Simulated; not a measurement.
Consider TiN in the rock salt structure (space group Fm-3m, No. 225; a = 4.247 Å; relaxed with 0.1 eV smearing). Axes: x, y, z lie along the cube axes.

Computed with PBE (PAW, spin-orbit coupling left out), earlier PAW set.

Base values:

The shortest interatomic distance comes out as 2.124 Å.

It is then changed as follows: the symmetric strain tensor [-0.0162 0.0025 -0.0030; 0.0025 0.0187 0.0004; -0.0030 0.0004 0.0163]; the atoms relax in the strained cell.

### Question
Estimate the effect on the shortest interatomic distance.

### Answer
The shortest interatomic distance shrinks by 0.0344 Å to 2.089 Å.

### Question
How does this affect the stress?

### Answer
The stress (xx, yy, zz, yz, xz, xy; compression positive) is (5.5, -9.5, -8.6, -0.1, 1.0, -0.8) GPa.

Whether these cells are dynamically stable was not tested. The final runs are not spin-polarised. An odd electron count without spin: TiN.
